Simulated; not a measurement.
**Response to strain in Ca(OH)2**

Consider Ca(OH)₂ (space group P-3m1, No. 164; a = 3.561 Å, c = 4.768 Å; layered). Axes: x lies along a and z along c of the hexagonal cell.

Strains are applied to the cell and any free atomic positions relax; under biaxial strain the out-of-plane vector relaxes too.

Levels (PAW): PBEsol (420 eV, scalar-relativistic without spin-orbit coupling); HSE06 (420 eV, scalar-relativistic without spin-orbit coupling).

Band gaps by level, all at the geometries relaxed with PBEsol:

```tsv
case	PBEsol	HSE06
base	4.19 eV	6.11 eV
biaxial strain −0.65 %, plane normal [001], relaxed out of plane	4.24 eV	6.17 eV
biaxial strain +2.14 %, plane normal [001], relaxed out of plane	4.02 eV	5.91 eV
isotropic strain +4.61 %	3.68 eV	5.51 eV
tensor shear ε_yz = −0.57 %	4.18 eV	6.10 eV
```

Single points use the geometry relaxed with PBEsol. Stability against distortions was not tested. No dispersion term is included in the PBEsol runs.
